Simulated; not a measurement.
Structures of equal composition on the (100) surface of rock-salt TaC: a layer of Mo, one atom over each C; a layer of Mo, one atom over each Ta. The slabs share one bottom face, and each structure is named by its start. These are constructed structures in small cells; real faces may alloy, dewet or reconstruct in larger ones, and not all known structures of the face are among them. Slabs of about 14 Å with all that they carry, Fermi-Dirac smearing of 0.1 eV. Bottom of the slabs: a bare face, its two planes held. Relaxed from the named starts with such symmetry as they have, on meshes of like density; energies extrapolated to zero smearing; no spin-orbit coupling, no U. Spin-polarised runs, if any, are marked in brackets, and their order is one that fits the cell; the others ran without spin.

Host crystal: rock-salt TaC, a metal or without a clear band gap (PBE).

Calculation: PBE (plane waves to 420 eV, PAW).

Q: Rank these by energy per 1x1 cell (lowest first), as PBE gives it.

A: a layer of Mo, one atom over each C (0.000 eV), a layer of Mo, one atom over each Ta (2.769 eV)
